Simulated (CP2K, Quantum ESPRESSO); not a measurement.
A CP2K input for a self-consistent single point of a (001) slab of Na (cut from a parent of space group no. 229; 6 atoms in the cell) (DFT PBE, GPW, DZVP-MOLOPT-SR-GTH basis, GTH-PBE potentials (GTH_POTENTIALS)):

```
&GLOBAL
  PROJECT calc
  RUN_TYPE ENERGY_FORCE
  PRINT_LEVEL MEDIUM
&END GLOBAL
&FORCE_EVAL
  METHOD Quickstep
  STRESS_TENSOR ANALYTICAL
  &DFT
    BASIS_SET_FILE_NAME BASIS_MOLOPT
    POTENTIAL_FILE_NAME GTH_POTENTIALS
    &QS
      METHOD GPW
      EPS_DEFAULT 1E-11
    &END QS
    &MGRID
      CUTOFF 950
      REL_CUTOFF 40
      NGRIDS 5
    &END MGRID
    &SCF
      SCF_GUESS ATOMIC
      EPS_SCF 1E-7
      MAX_SCF 100
      ADDED_MOS 10
      &DIAGONALIZATION
        ALGORITHM STANDARD
      &END DIAGONALIZATION
      &MIXING
        METHOD BROYDEN_MIXING
        ALPHA 0.3
        NBUFFER 12
      &END MIXING
      &SMEAR ON
        METHOD GAUSSIAN
        SIGMA [eV] 0.272
      &END SMEAR
    &END SCF
    &KPOINTS
      SCHEME MONKHORST-PACK 5 5 1
    &END KPOINTS
    &XC
      &XC_FUNCTIONAL PBE
      &END XC_FUNCTIONAL
    &END XC
    &PRINT
      &MO
        EIGENVALUES T
        OCCUPATION_NUMBERS T
        NDIGITS 8
        FILENAME mo
        &EACH
          QS_SCF 0
        &END EACH
        ADD_LAST NUMERIC
      &END MO
      &MULLIKEN ON
      &END MULLIKEN
    &END PRINT
  &END DFT
  &SUBSYS
    &CELL
      A 4.14871600 0.00000000 0.00000000
      B 0.00000000 4.14871600 0.00000000
      C 0.00000000 0.00000000 26.52010000
      PERIODIC XYZ
    &END CELL
    &COORD
      Na       0.00000000     0.00000000    10.10399898
      Na       2.07435800     2.07435800     8.00000033
      Na       0.00000000     0.00000000    14.31210237
      Na       2.07435800     2.07435800    12.20810371
      Na       0.00000000     0.00000000    18.52009967
      Na       2.07435800     2.07435800    16.41610102
    &END COORD
    &KIND Na
      BASIS_SET DZVP-MOLOPT-SR-GTH-q9
      POTENTIAL GTH-PBE-q9
    &END KIND
  &END SUBSYS
  &PRINT
    &FORCES ON
    &END FORCES
    &STRESS_TENSOR ON
    &END STRESS_TENSOR
  &END PRINT
&END FORCE_EVAL
```

Q: Give the Quantum ESPRESSO input for the same structure, mesh, smearing and functional.

A: One input that does it (others would too):

```fortran
&CONTROL
   calculation = 'scf'
   prefix = 'pwscf'
   outdir = './work'
   pseudo_dir = './'
   tprnfor = .true.
   tstress = .true.
/
&SYSTEM
   ibrav = 0
   nat = 6
   ntyp = 1
   ecutwfc = 75
   occupations = 'smearing'
   smearing = 'gaussian'
   degauss = 0.019992
/
&ELECTRONS
   conv_thr = 1e-10
   mixing_beta = 0.3
   mixing_mode = 'local-TF'
/
ATOMIC_SPECIES
Na    22.9898  Na_ONCV_PBE-1.0.oncvpsp.upf
CELL_PARAMETERS {angstrom}
   4.14871600     0.00000000     0.00000000
   0.00000000     4.14871600     0.00000000
   0.00000000     0.00000000    26.52010000
ATOMIC_POSITIONS {crystal}
Na    0.00000000    0.00000000    0.38099400
Na    0.50000000    0.50000000    0.30165800
Na    0.00000000    0.00000000    0.53967000
Na    0.50000000    0.50000000    0.46033400
Na    0.00000000    0.00000000    0.69834200
Na    0.50000000    0.50000000    0.61900600
K_POINTS {automatic}
5 5 1  0 0 0
```

Basis settings and potentials, where a program has them, do not carry over. This input uses DFT, PBE, plane waves, SSSP 1.1.2 precision (PBE) pseudopotentials.

The starting cell comes from a database of computed structures (which also holds hypothetical and non-ambient phases and stackings), without a prior relaxation at this level. The slab is cut from that crystal, and its faces are unrelaxed. Its lattice was rescaled in the plane by a random factor within 2.5 % of one.
